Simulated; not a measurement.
Take SnSe₂ in the CdI2 type structure (space group P-3m1, No. 164; a = 3.8403 Å, c = 6.0040 Å; layered, stacked along the Cartesian z axis) as the base.

Level of theory: plane-wave PAW DFT at the PBE-D3(BJ) level (unnamed code 420 eV), scalar-relativistic without spin-orbit coupling, earlier PAW set.

One change was made to it. Results:

The lattice parameter a grows by 0.1054 Å to 3.946 Å; the c/a ratio decreases by 0.090 (1.563 → 1.473).

### Question
What was done to the base?
A. Sn → Te
B. Sn → Hg
C. Se → As

### Answer
A, Sn → Te. For comparison, the lattice parameter a in the other runs: Sn → Hg gives 4.015 Å; Se → As gives 3.956 Å.

No phonon test of stability was made. As relaxed here, TeSe2, HgSe2 and SnAs2 are hypothetical phases, not in the database extracts checked. All final runs are without spin polarisation. HgSe2 and SnAs2 changed shape or symmetry markedly on relaxing and may have left the parent's structure type.
